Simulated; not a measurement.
ZnO (P6_3mc), the program with r2SCAN with spin-orbit coupling, rigid bands: Condition of this run: uniaxial stress along c of -4.4 GPa (compression positive) (the target of the relaxation). band gap 1.15 eV, N_c = 2.22e18 cm⁻³ and N_v = 8.55e19 cm⁻³ at 300 K, conductivity masses along x (a = (3.20, 0.00, 0.00) Å; b = (-1.60, 2.77, 0.00) Å; c = (0.00, 0.00, 5.36) Å) of 0.207 mₑ (electrons) and 1.89 mₑ (holes). Take k_BT = 0.02585 eV.

Problem. What thermal injection velocity √(2k_BT/πm) limits a ballistic channel along the direction named?

Solution. 1.18e7 cm/s for electrons and 3.91e6 cm/s for holes, a ratio of √(m_h/m_e) = 3.02, for dilute carriers.

Problem. Find the intrinsic carrier density and the intrinsic Fermi level.

Solution. n_i = √(N_c N_v) exp(−E_g/2k_BT) = 1.38e19 × exp(−22.24) = 3.0e9 cm⁻³. The level lies (k_BT/2) ln(N_v/N_c) = 47 meV from mid-gap (positive towards the conduction band). Each 0.1 eV added to the gap lowers n_i by a factor of 6.9.

Problem. What built-in voltage has an abrupt junction with N_A = 1e17 and N_D = 1e17 cm⁻³, all dopants ionised?

Solution. V_bi = E_g/e − (k_BT/e) ln(N_c N_v/(N_A N_D)) = 1.15 − 0.02585 × 9.85 = 0.90 V. It follows the computed gap one for one.

Rigid, parabolic bands with the computed gap; masses take one relaxation time for all states. Geometry: cell and atoms relaxed with PBEsol.
